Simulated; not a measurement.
Results of HSE06-D3(BJ) (plane waves, PAW) for antifluorite Li2Te.

Run with plane-wave cutoff 460 eV, 8×8×8 k mesh, Fermi–Dirac smearing 0.01 eV, scalar-relativistic PAW data made under PBE.

Energies at three volumes about the minimum:

| V (Å³/atom) | E − E_lowest (meV/atom) |
|---|---|
| 20.169 | 1.21 |
| 20.640 | 0.00 |
| 21.156 | 1.22 |

**Question.** Fit a parabola by hand: where is the minimum, what lattice constant follows, and what is the bulk modulus?

**Answer.** Slopes: (0.00 − 1.21)/(20.640 − 20.169) = -2.569 and (1.22 − 0.00)/(21.156 − 20.640) = 2.364 meV/Å³. Curvature E″ = 2 × (2.364 − (-2.569))/(21.156 − 20.169) = 9.996 meV/Å⁶. From the middle of the first interval, the slope vanishes at V0 = 20.4045 − (-2.569)/9.996 = 20.662 Å³/atom. B = V0 E″ = 20.662 × 9.996 meV/Å³ × 0.1602 GPa per meV/Å³ = 33.1 GPa. With 12 atoms in the cube, a = (12 × 20.662)^(1/3) = 6.282 Å. The full Birch–Murnaghan fit to all volumes gives V0 = 20.651 Å³/atom and B0 = 33.0 GPa.

Measured, for comparison: lattice constant a 6.517 Å (temperature not stated, no zero-point or thermal correction; as tabulated in Syrotyuk et al. (2015), arXiv:1510.06546).
